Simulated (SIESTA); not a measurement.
SIESTA run on a sheet of ZrS2 (3 atoms in the cell): self-consistent single point.

Computed with GGA PBE+U, numerical atomic orbitals DZP, PseudoDojo PBE standard norm-conserving potentials (rewritten from UPF to PSML) in SIESTA.

```
ZrS2
1.0
    3.62137     0.00000     0.00000
   -1.81068     3.13620     0.00000
    0.00000     0.00000    16.94733
Zr S
1 2
Direct
  0.00000   0.00000   0.50000
  0.33333   0.66667   0.58696
  0.66667   0.33333   0.41304
```

Reference input (self-consistent single point, DFT, GGA PBE, numerical atomic orbitals DZP, PseudoDojo PBE standard norm-conserving potentials (rewritten from UPF to PSML)): XC.functional = GGA; XC.authors = PBE; potentials = PseudoDojo PBE standard; PAO.BasisSize = DZP; PAO.EnergyShift = 0.01 Ry; MeshCutoff = 400 Ry; kgrid.MonkhorstPack = 6 6 1; OccupationFunction = MP; OccupationMPOrder = 0; ElectronicTemperature = 580.23 K; MaxSCFIterations = 150; SCF.Mixer.Method = Broyden. This run's input differs from it in these lines:

```diff
@@ -36,2 +36,11 @@
 ElectronicTemperature        580.23 K
+DFTU.ProjectorGenerationMethod 2
+DFTU.CutoffNorm              0.9
+DFTU.FirstIteration          true
+%block DFTU.proj
+  Zr 1
+  n=4 2
+  2.00 0.00
+  0.00 0.00
+%endblock DFTU.proj
```

Output, abridged:

```
        iscf     Eharris(eV)        E_KS(eV)     FreeEng(eV)     dDmax    Ef(eV) dHmax(eV)
   scf:    1    -1968.526887    -1974.433588    -1974.433588  1.685521 -4.028574 11.064224
   scf:    2    -1978.459007    -1977.006103    -1977.006103  0.106496 -5.515329  3.694718
   scf:    3    -1977.626909    -1977.425985    -1977.425985  0.054219 -5.152198  0.765710
   scf:    4    -1977.536703    -1977.496467    -1977.496467  0.030197 -5.325100  0.619745
   scf:    5    -1977.405432    -1977.487163    -1977.487163  0.041503 -5.274415  1.225486
   scf:    6    -1977.507921    -1977.503549    -1977.503549  0.020718 -5.050907  0.103327
   [... lines left out ...]
hubbard_term: recalculating local occupations   14
hubbard_term: maximum change in local occup.    0.000405
   scf:   19    -1977.402885    -1977.402882    -1977.402882  0.000263 -4.965234  0.001985
hubbard_term: recalculating local occupations   15
hubbard_term: maximum change in local occup.    0.000447
   scf:   20    -1977.402909    -1977.402909    -1977.402909  0.000056 -4.964655  0.001199
hubbard_term: recalculating local occupations   16
hubbard_term: maximum change in local occup.    0.000470
   scf:   21    -1977.402920    -1977.402920    -1977.402920  0.000030 -4.964418  0.000727
SCF Convergence by DM+H criterion
max |DM_out - DM_in|         :     0.0000300490
max |H_out - H_in|      (eV) :     0.0007268305
DFT+U population converged by dTol_pop criteria:
max |pop(DFT+U)_i - pop(DFT+U)_j|:     0.0004704829
SCF cycle converged after 21 iterations

Using DM_out to compute the final energy and forces
hubbard_term: recalculating local occupations   17
hubbard_term: maximum change in local occup.    0.000470
hubbard_term: recalculating Hamiltonian and forces

siesta: E_KS(eV) =            -1977.4031

siesta: E_KS - E_eggbox =     -1977.4031

siesta: Atomic forces (eV/Ang):
     1   -0.000000   -0.000000    0.000000
     2    0.000014   -0.000010    0.365093
     3   -0.000014    0.000010   -0.365093
   Tot   -0.000000   -0.000000    0.000000
   Max    0.365093
   Res    0.172106    sqrt( Sum f_i^2 / 3N )
   [... lines left out ...]
siesta: FreeEng =     -1977.403053
   [... lines left out ...]

siesta: Cell volume =        192.476164 Ang**3

siesta: Pressure (static):
siesta:                Solid            Molecule  Units
siesta:           0.00010086          0.00008056  Ry/Bohr**3
siesta:           0.00926046          0.00739699  eV/Ang**3
siesta:          14.83688665         11.85128350  kBar

siesta: Electric dipole (a.u.)  =   -0.000000    0.000000   -0.000000
siesta: Electric dipole (Debye) =   -0.000000    0.000000   -0.000000
```

The run converged in 21 iterations. Against the reference run the largest force goes from 0.131 to 0.365 eV/Å and the gap on the mesh goes from 0.802 to 1.100 eV.

The starting cell was generated: these elements placed on a structure prototype, without a prior relaxation; it need not be a known phase or ordering of this composition. Its lattice was rescaled in the plane by a random factor within 2.5 % of one. Spin polarisation is off. The U value is a test value, put on the formally empty 4d shell of Zr. Values carry the incompleteness of an atom-centred basis.
